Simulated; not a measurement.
The reference is Be in the hcp (Mg type) structure (space group P6_3/mmc, No. 194; relaxed with 0.1 eV smearing).

```yaml
crystal:
  lattice:
    - [2.26274, 0.00000, 0.00000]
    - [-1.13137, 1.95959, 0.00000]
    - [0.00000, 0.00000, 3.56641]
  atoms:
    - { symbol: Be, position: [0.66667, 0.33333, 0.75000] }
    - { symbol: Be, position: [0.33333, 0.66667, 0.25000] }
```

Cartesian axes are those of the cell as printed.

Level of theory: Kohn–Sham DFT with the PBE functional, run with PAW and 420 eV plane waves, spin-orbit coupling left out.

It is then changed as follows: biaxial strain −2.50 %, plane normal [001], relaxed out of plane (Cartesian); in-plane vectors clamped, the third vector and the atoms free.

**Question.** What happens to the out-of-plane strain?

**Answer.** The out-of-plane strain comes out as +0.10 %.

No phonon test of stability was made.
